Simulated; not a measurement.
Rock-salt AgI (model structure)

Method: PBEsol (plane waves, PAW).

Numerical settings: plane-wave cutoff 500 eV, 12×12×12 k mesh, Fermi–Dirac smearing 0.05 eV, no spin polarisation, scalar-relativistic PAW data made under PBE.

Cell (relaxed at this level):

```cif
data_Ag4I4
_chemical_formula_sum 'Ag4 I4'
_space_group_name_H-M_alt 'Fm-3m'
_space_group_IT_number 225
_space_group_name_Hall '-F 4 2 3'
_cell_length_a 5.98525
_cell_length_b 5.98525
_cell_length_c 5.98525
_cell_angle_alpha 90.000
_cell_angle_beta 90.000
_cell_angle_gamma 90.000
loop_
_atom_site_label
_atom_site_type_symbol
_atom_site_symmetry_multiplicity
_atom_site_Wyckoff_symbol
_atom_site_fract_x
_atom_site_fract_y
_atom_site_fract_z
_atom_site_occupancy
Ag1 Ag 4 a 0.00000 0.00000 0.00000 1
I1 I 4 b 0.50000 0.50000 0.50000 1
```
(The calculation used a cell of 2 atoms; values per cell refer to that cell.)

```yaml
band_gap: 0.38 eV (on the SCF k mesh)
```

Note: the relaxation could raise the start's symmetry but not lower it, so the cell can be a saddle point.

Spin–orbit coupling is not included; with these elements it can move the gap by several tenths of an eV or more.

The computed numbers hold no vibrational or temperature effects.

Cost on a shared machine: very roughly 20 core-seconds.

A model structure was made by putting elements into a prototype or built by hand; it is no filed structure, need not be a known phase, and can be a saddle point held by its symmetry.
